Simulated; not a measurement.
zinc blende BeTe, (001) cell, strained to GaAs (held in plane at the lattice of GaAs): strain +1.48 and +1.48 % in plane, -1.14 % along the normal after relaxing.

```yaml
crystal:
  lattice:
    - [4.06417, 0.00000, 0.00000]
    - [0.00000, 4.06417, 0.00000]
    - [0.00000, 0.00000, 5.59941]
  atoms:
    - { symbol: Be, position: [0.00000, 0.00000, 0.00000] }
    - { symbol: Te, position: [0.50000, 0.00000, 0.25000] }
    - { symbol: Be, position: [0.50000, 0.50000, 0.50000] }
    - { symbol: Te, position: [0.00000, 0.50000, 0.75000] }
```

Values marked by level come from PBE (plane waves to 420 eV, PAW); r2SCAN (plane waves to 500 eV, PAW); PBE with spin-orbit coupling (plane waves to 420 eV, PAW); HSE06 (plane waves to 420 eV, PAW). Geometries and values that name no level are of the first. Values not marked SOC have no spin–orbit coupling. Its k-point mesh 8×8×6, Fermi–Dirac width 0.01 eV. HSE06 ran on meshes of its own (5×5×4); its edges and gaps are taken over the mesh and over extra points off it, mostly where PBE has its edges.

All levels ran on one geometry.

```tsv
level	mesh	gap (eV)	valence edge over the mean potential (eV)	conduction edge (eV)
PBE	8×8×6	1.87	0.89	2.77
r2SCAN	8×8×6	2.22	0.73	2.95
HSE06	5×5×4	2.54	0.45	2.99
PBE+SOC	8×8×6	1.62	1.15	2.77
```
